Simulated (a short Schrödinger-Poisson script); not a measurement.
Symmetric double-gate stack, ZrO2 on p-type Si(111)

Stack: symmetric double-gate stack, ZrO2 on p-type Si(111), at 300 K.

| layer | material | thickness (nm) | Na (cm⁻³) |
|---|---|---|---|
| 1 | ZrO2 | 12.4 | - |
| 2 | Si | 5 | 9e15 |
| 3 | ZrO2 | 12.4 | - |

Constants are typed, rounded textbook-type inputs, not results; the design itself was drawn at random and stands for no fabricated device. ZrO2: permittivity 25, conduction-band edge (eV) 1.45, gap (eV) 5.7, electron mass (mₑ) 0.3. Si: permittivity 11.7, conduction-band edge (eV) 0, gap (eV) 1.124, Nv at 300 K (cm⁻³) 3.1e19.

Channel valleys (confinement mass, in-plane density-of-states mass, number): Δ6 0.258, 0.358, 6. At the gates, both at one voltage, the conduction-band edge of layer 1 lies 1.55 eV − eVg above the Fermi level of the channel. Gaps are held at their typed values at every temperature. Mesh 0.03 nm at interfaces.

Solved with a short Schrödinger-Poisson script written for these runs: 1D Poisson equation in equilibrium, electrons quantum, Hartree (BenDaniel-Duke, 12 states a valley, the channel's in-plane mass for all, wave functions ending at the dielectric), parabolic valleys, classical holes, full ionisation, no traps, pinning or gate leakage.

```tsv
Vg (V)	electrons (cm⁻²)	C (μF/cm²)	Δ6 E0 (meV)	Δ6 E1 (meV)
-0.2	2.20e7	< 0.003	358.5	533.4
-0.1	1.05e9	0.00663	258.6	433.4
0	4.56e10	0.261	161.1	335.8
0.1	6.19e11	1.63	93.3	266.7
0.2	1.88e12	2.28	64.0	234.3
0.3	3.38e12	2.50	48.0	214.7
0.4	4.97e12	2.60	37.1	200.1
0.5	6.62e12	2.66	28.7	188.1
0.6	8.29e12	2.70	21.9	177.6
0.7	9.99e12	2.73	16.1	168.1
0.8	1.17e13	2.76	11.0	159.4
0.9	1.34e13	2.78	6.4	151.3
1	1.52e13	2.80	2.3	143.6
1.1	1.69e13	2.81	-1.6	136.4
1.2	1.87e13	2.83	-5.2	129.5
1.3	2.04e13	2.84	-8.6	122.9
1.4	2.22e13	2.85	-11.8	116.5
1.5	2.40e13	2.86	-14.9	-
1.6	2.58e13	2.87	-	-
```

Gate voltages with under 1e6 electrons/cm² are left out.

Subbands count from the Fermi level; a dash marks a level above the dielectric's band edge. The capacitance is that of both gates.
